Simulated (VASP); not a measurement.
## GaN: transverse stress against strain

GaN (zinc blende, F-43m, 11.120 Å³/atom and stress up to 0.18 GPa in the relaxed cell, cube axes along x, y and z) under an equal strain ε along x and y, with z held. LDA in VASP (plane waves, PAW), 600 eV, 12×12×12 Γ-centred mesh, Gaussian smearing 0.05 eV; ions are relaxed, or left where forces stay under 0.02 eV/Å, within the symmetry of each cell. Stress is positive for a compressed cell.

Here s stands for strain and y for stress zz.

| strain (%) | stress zz (GPa) |
|---|---|
| -1.50 | 4.96 |
| -1.00 | 3.15 |
| -0.50 | 1.44 |
| 0.00 | -0.18 |
| 0.50 | -1.71 |
| 1.00 | -3.17 |
| 1.50 | -4.54 |
| 3.00 | ? |

Fit y against s with a straight line, and predict the withheld value at s = 3.00.

Means: s 0, y -0.007. About the means, the sum of products is -22.145 and the sum of squares of s is 7.0000; the slope is their ratio. Least squares gives y = -0.007 - 3.1636·s. Residuals (row less fit): 0.222, -0.007, -0.135, -0.173, -0.121, 0.001, 0.212; standard error 0.177 (degrees of freedom: 5). The slope gives the elastic constant 2C12 = 316 ± 7 GPa (± standard error of the fit, which holds the terms cut off). At the withheld row, y = -0.007 - 3.1636 × 3.0 = -9.498 GPa. The calculation gives -8.19 GPa, 1.308 GPa above the prediction (9.9 % of the range of y in the table). The row lies outside the fitted rows, so this is an extrapolation. From the scatter of the fitted rows alone, a prediction at this place has a standard error of 0.276 GPa, so the miss is 4.7 times that.

A polynomial of degree 2 through the 12 other runs of the series gives -8.11 there, so most of the miss is curvature that the fit leaves out. GaN is here a metastable form; wurtzite is the usual one. Rows are the converged runs of the series near zero and its far end, less any whose ions stayed unrelaxed beside relaxed ones; series whose fitted rows scatter by over a few per cent of the range, as at a crossing or softening among them, aren't shown in this form. Most that stay on the fit to the last digits aren't either.
